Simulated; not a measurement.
## Point defect Co on the Si site (Co_Si) in 4H silicon carbide

Computed with PBE, PAW (plane waves to 420 eV). Cell: 256 sites, 4×2×2 repeats of a cell of 16 atoms; final energies on a 2×2×1 shifted mesh. Site at the start: the Si(h) site. Charged cells carry a point-charge image correction with potential alignment at far atoms. Dielectric constants: PBE linear response of the host. Host gap at this level: 2.22 eV. These values are not converged in cell size to better than tenths of an eV. The semilocal functional narrows the gap, so deep levels can fall outside it. Spin–orbit coupling is left out, and no Hubbard U is applied to the open shells. Each state is the lowest found from its start.

Formation energies E_f are given with the Fermi level at the valence-band maximum. Chemical conditions: C-rich (Δμ(Si) = -0.41 eV, Δμ(Co) = -0.80 eV, bounded by CoSi (P2_13); only phases computed here count, gases as isolated molecules at 0 K); Si-rich (Δμ(Si) = 0.00 eV, Δμ(Co) = -1.40 eV, bounded by fluorite-type CoSi2; only phases computed here count, gases as isolated molecules at 0 K). Reference phases: Co: hcp Co, ferromagnetic, Si: silicon.

Charges with a result: +1, 0, −1, −2. Others weren't obtained, and one of them could lie lower, also by skipping a charge.

| charge | moment (μB) | largest move off a lattice site (Å) | image correction with alignment (eV) | E_f, C-rich (eV) | E_f, Si-rich (eV) | above the lowest spin state (eV) |
|---|---|---|---|---|---|---|
| +1 | not spin-polarised | 0.03 | 0.13 | 3.45 | 4.46 | 0.00 |
| +1 | 0.0 | 0.03 | 0.13 | 3.45 | 4.46 | 0.00 |
| 0 | 1.0 | 0.07 | 0.00 | 4.25 | 5.26 | 0.00 |
| 0 | 1.0 | 0.07 | 0.00 | 4.25 | 5.26 | 0.00 |
| −1 | 2.0 | 0.09 | 0.10 | 5.52 | 6.53 | 0.00 |
| −1† | not spin-polarised | 0.10 | 0.10 | – | – | 0.45 |
| −2 | 3.0 | 0.11 | 0.44 | 7.28 | 8.28 | 0.00 |
| −2 | 3.0 | 0.11 | 0.44 | 7.28 | 8.28 | 0.00 |

† A state of higher energy that isn't settled.

Starting moments that weren't kept: charge +1 began with 4 μB and ended with 0.0; charge 0 began with 5 μB and ended with 1.0; charge −1 began with 4 μB and ended with 2.0; charge −2 began with 1 μB and ended with 3.0.

No other site or start that was run ended lower by more than 0.1 eV.

Transition levels above the valence-band maximum: ε(+1/0) = 0.80 eV; ε(0/−1) = 1.27 eV; ε(−1/−2) = 1.75 eV. On the lower envelope of the bound states, inside the gap: (+1/0) at 0.80 eV; (0/−1) at 1.27 eV; (−1/−2) at 1.75 eV.

Flagged in the runs: a host whose relaxation on this sampling wasn't shown to rest.
